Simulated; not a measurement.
Runs on several systems. Levels: (1) DFT, PBE, plane waves, the program's default PAW files; (2) Hartree-Fock, Gaussian basis cc-pVTZ; (3) DFT, PBE0, Gaussian basis def2-TZVP; (4) DFT, PBE, plane waves, the program's default PAW files, spin-polarised. Common settings: task = single point, output.forces = true, memory maximum (--max-ram) = 200GiB, accuracy = medium (default), basis.precision = auto (default), scf.eigensolver.kind = auto (default), scf.mixing.algorithm = auto (default), scf.mixing.preconditioner = auto (default), scf.lower_state_search = light (default).

Hardware: Arm Neoverse V2, 96 cores on 1 socket, no SMT, 1 L3 cache group; 94 cores' worth of CPU time may be used.

Times are wall-clock medians of two to five runs, from launch to exit, with nothing else on the machine. Processes are pinned to neighbouring cores unless said otherwise. The build: release build for Arm (Neoverse V2), one process with threads; another build can shift the numbers. Scratch files lie in a memory file system.

| job | system | level | kpoints.mp_grid.grid | hamiltonian.xc | hamiltonian.pseudopotentials.kind | scf.occupations.method | basis.gaussian.orbitals | on 4 cores | wall time | to run on 32 cores as |
|---|---|---|---|---|---|---|---|---|---|---|
| A | cubic perovskite BaTiO3 (BaTiO3), 5 atoms | (1) | 8×8×8 | pbe | paw | fixed | not set | 4 threads | 0.72 s | 32 threads |
| B | tetrahydrofuran (C1CCOC1), 13 atoms | (2) | not set | hf | not set | not set | cc-pVTZ | 4 threads | 2.1 s | 32 threads |
| C | adamantane (C1C2CC3CC1CC(C2)C3), 26 atoms | (3) | not set | pbe0 | not set | not set | def2-TZVP | 4 threads | 13 s | 32 threads |
| D | bcc Fe, 1 atom, spin-polarised from a ferromagnetic start (3 μB on Fe) | (4) | 20×20×20 | pbe | paw | fermi_dirac | not set | 4 threads | 1.5 s | 32 threads |

Q: Rank these jobs by parallel efficiency on 32 cores. (Efficiency counted from 4 cores.)

A: Best first: C (60 %, 2.7 s), B (43 %, 0.62 s), A (27 %, 0.34 s), D (26 %, 0.74 s). Within 8 % of each other: A and D.

Keys are those of the program.
